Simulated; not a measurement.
A 73-atom cell of C interstitial in NbAs (I4_1md), charge 0, off equilibrium (a step of a relaxation). Calculation: PBE, PAW (plane waves to 420 eV). 4×4×3 shifted k-points, no spin polarisation. The relaxation began from host sites. No random moves were made, so the site's symmetry is held. Other starts of this defect can end lower.

```
73
Lattice="10.422 0.000 0.000 0.000 10.422 0.000 0.000 0.000 11.750" Properties=species:S:1:pos:R:3 pbc="T T T"
Nb     0.000     0.000     5.868
Nb     0.000     1.737     8.805
Nb     1.737     0.000     2.930
Nb     1.737     1.737    11.742
As     0.000     0.000    10.782
As     0.000     1.737     1.969
As     1.737     0.000     7.844
As     1.737     1.737     4.907
Nb     0.000     3.474     5.868
Nb     0.000     5.211     8.805
Nb     1.737     3.474     2.930
Nb     1.737     5.211    11.742
As     0.000     3.474    10.782
As     0.000     5.211     1.969
As     1.737     3.474     7.844
As     1.737     5.211     4.907
Nb     0.000     6.948     5.868
Nb     0.000     8.685     8.805
Nb     1.737     6.948     2.930
Nb     1.737     8.685    11.742
As     0.000     6.948    10.782
As     0.000     8.685     1.969
As     1.737     6.948     7.844
As     1.737     8.685     4.907
Nb     3.474     0.000     5.868
Nb     3.474     1.737     8.805
Nb     5.211     0.000     2.930
Nb     5.211     1.737    11.742
As     3.474     0.000    10.782
As     3.474     1.737     1.969
As     5.211     0.000     7.844
As     5.211     1.737     4.907
Nb     3.474     3.474     5.868
Nb     3.474     5.211     8.805
Nb     5.211     3.474     2.930
Nb     5.211     5.211    11.742
As     3.474     3.474    10.782
As     3.474     5.211     1.969
As     5.211     3.474     7.844
As     5.211     5.211     4.907
Nb     3.474     6.948     5.868
Nb     3.474     8.685     8.805
Nb     5.211     6.948     2.930
Nb     5.211     8.685    11.742
As     3.474     6.948    10.782
As     3.474     8.685     1.969
As     5.211     6.948     7.844
As     5.211     8.685     4.907
Nb     6.948     0.000     5.868
Nb     6.948     1.737     8.805
Nb     8.685     0.000     2.930
Nb     8.685     1.737    11.742
As     6.948     0.000    10.782
As     6.948     1.737     1.969
As     8.685     0.000     7.844
As     8.685     1.737     4.907
Nb     6.948     3.474     5.868
Nb     6.948     5.211     8.805
Nb     8.685     3.474     2.930
Nb     8.685     5.211    11.742
As     6.948     3.474    10.782
As     6.948     5.211     1.969
As     8.685     3.474     7.844
As     8.685     5.211     4.907
Nb     6.948     6.948     5.868
Nb     6.948     8.685     8.805
Nb     8.685     6.948     2.930
Nb     8.685     8.685    11.742
As     6.948     6.948    10.782
As     6.948     8.685     1.969
As     8.685     6.948     7.844
As     8.685     8.685     4.907
C      3.474     1.219     3.953
```

Question: Which atoms (counted from 1) feel the largest forces, and how much energy is released by the end of this relaxation?

Answer: 
```tsv
atom	Fx	Fy	Fz	size (eV/Å)
As8	-1.71	0.43	0.99	2.02
As32	1.71	0.43	0.99	2.02
As30	0.00	0.56	-1.61	1.70
C73	0.00	-1.45	-0.09	1.45
Nb25	0.00	0.40	-0.50	0.64
As46	0.00	-0.37	-0.21	0.42
```
Relaxation lowers the energy by 2.41 eV.
